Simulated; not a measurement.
Run on Li₃YSb₂ (P-3m1, 6 atoms in the cell): zone-centre phonon calculation.

Computed with LDA (PW92), PAW files made with PBE (plane waves).

```yaml
crystal:
  lattice:
    - [4.53148, 0.00000, 0.00000]
    - [-2.26574, 3.92438, 0.00000]
    - [0.00000, 0.00000, 7.18739]
  atoms:
    - { symbol: Li, position: [0.33333, 0.66667, 0.65101] }
    - { symbol: Li, position: [0.66667, 0.33333, 0.34899] }
    - { symbol: Li, position: [0.00000, 0.00000, 0.50000] }
    - { symbol: Y, position: [0.00000, 0.00000, 0.00000] }
    - { symbol: Sb, position: [0.33333, 0.66667, 0.24925] }
    - { symbol: Sb, position: [0.66667, 0.33333, 0.75075] }
```

Reference input (self-consistent single point, DFT, PBEsol, plane waves, PAW files made with PBE): kpoints.mp_grid.grid = 6 6 3; hamiltonian.xc = pbesol; hamiltonian.pseudopotentials = {kind: paw} (the program's default PAW files); scf.occupations.method = fermi_dirac; scf.occupations.width = 0.136 eV. This run's input differs from it in these lines:

Input:
```diff
@@ -15,3 +15,3 @@
 hamiltonian:
-  xc: pbesol
+  xc: lda
   pseudopotentials: { paw: { folder: ./paw }, kind: paw }
@@ -19,6 +19,4 @@
   occupations: { method: fermi_dirac, width: 0.136 eV }
-output:
-  forces: true
-  eigenvalues: true
-  stress: true
+phonons:
+  method: dfpt
```

The program printed (abridged):

```
SCF iter   1: F=—  HF=-17028.008614 eV  |F-HF|=—  |Δ(HF+E_count)|=         —  Δρ=2.46e-2  dr2=1.43e0  ethr=3.10e-3  ⟨swp⟩=6.4  Hψ=4655  notcnv=0
all-band conjugate gradients solve this SCF's bands
preconditioner: auto → Kerker (q_TF=auto, 2.333 Å⁻¹)
SCF iter   2: F=—  HF=-17027.723011 eV  |F-HF|=—  |Δ(HF+E_count)|=   2.86e-1  Δρ=1.44e-2  dr2=6.32e-1  ethr=2.86e-3  ⟨swp⟩=2.1  Hψ=1601  notcnv=0
   [... lines left out ...]
SCF iter   9: F=—  HF=-17027.605133 eV  |F-HF|=—  |Δ(HF+E_count)|=   1.23e-8  Δρ=1.40e-6  dr2=6.33e-9  ethr=9.13e-11  ⟨swp⟩=2.8  Hψ=1864  notcnv=0
SCF iter  10: F=—  HF=-17027.605133 eV  |F-HF|=—  |Δ(HF+E_count)|=   1.87e-9  Δρ=3.65e-7  dr2=2.41e-10  ethr=1.27e-11  ⟨swp⟩=2.0  Hψ=1290  notcnv=0
SCF iter  11: F=—  HF=-17027.605133 eV  |F-HF|=—  |Δ(HF+E_count)|=  3.64e-11  Δρ=9.47e-8  dr2=2.03e-11  ethr=1.00e-12  ⟨swp⟩=2.5  Hψ=1658  notcnv=0
SCF iter  12: F=-17027.605133 eV  HF=-17027.605133 eV  |F-HF|=0.00e0  |Δ(HF+E_count)|=  3.64e-12  Δρ=3.82e-8  dr2=3.45e-12  ethr=1.00e-12  ⟨swp⟩=5.6  Hψ=4193  notcnv=0
SCF 1 converged in 12 iterations: F = -17027.605133 eV  dr2 = 3.45e-12
DFPT response loops at Γ: preconditioner auto → Kerker (q_TF=auto, 2.333 Å⁻¹) (partly filled bands, converged f_vac=0.000) …
Free energy (F): -17027.605133 eV
Internal energy: -17027.567423 eV  (E = F + TS)
E sigma→0 (E₀):  -17027.586278 eV
Entropy (-TS):   -0.037710 eV (-6.285 meV/atom)
Fermi energy:    7.881788 eV
--- Phonons (Γ-DFPT): 8 representative perturbations + reference, on 34 of 108 k-points (Σ response iterations 26) ---
  k mesh reduced under 2 symmetry operations, with k and −k counted as one. Each operation leaves every solved perturbation unchanged …
  ASR residual: 3.256e-4 → 0.000e0 eV/Å²; symmetrization residual: 1.987e-6 eV/Å²
  ASR residual per site (eV/Å²): 5.32e-6 5.32e-6 1.37e-5 3.26e-4 1.08e-5 1.08e-5
  Γ frequencies (cm⁻¹): 0.00 0.00 0.00 87.41 87.41 109.88 109.88 113.54 119.80 198.07 198.07 230.75 250.47 269.52 360.16 360.16 379.21 379.21
  non-analytic LO–TO correction: not included (Born effective charges unavailable; polar crystals: no LO–TO splitting at Γ)
```

The run converged in 12 iterations. 

Summary of the result:
- Free energy E − TS (on the zero of these files): -17027.6051 eV
- Fermi level (on the code's own zero): 7.88 eV
- Zone-centre frequencies (cm⁻¹; negative means imaginary): 0, 0, 0, 87, 87, 110, 110, 114, 120, 198, 198, 231, 250, 270, 360, 360, 379, 379

The starting cell comes from a database of computed structures (which also holds hypothetical and non-ambient phases and stackings), without a prior relaxation at this level.

Cost on one core of a shared machine: roughly 60 s.
